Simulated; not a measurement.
Antifluorite Na2O, treated with BLYP (plane waves, PAW).

Settings: plane-wave cutoff 520 eV, 10×10×10 k mesh, Fermi–Dirac smearing 0.01 eV, scalar-relativistic PAW data made under PBE.

The cell has the measured lattice: a = b = c = 5.550 Å, α = β = γ = 90.00°.

Question: Give the computed band gap.

Answer: 
- band gap = 2.16 eV

Note: cell and atoms aren't relaxed at this level (pressure 1.6 GPa).

The computed numbers hold no vibrational or temperature effects.
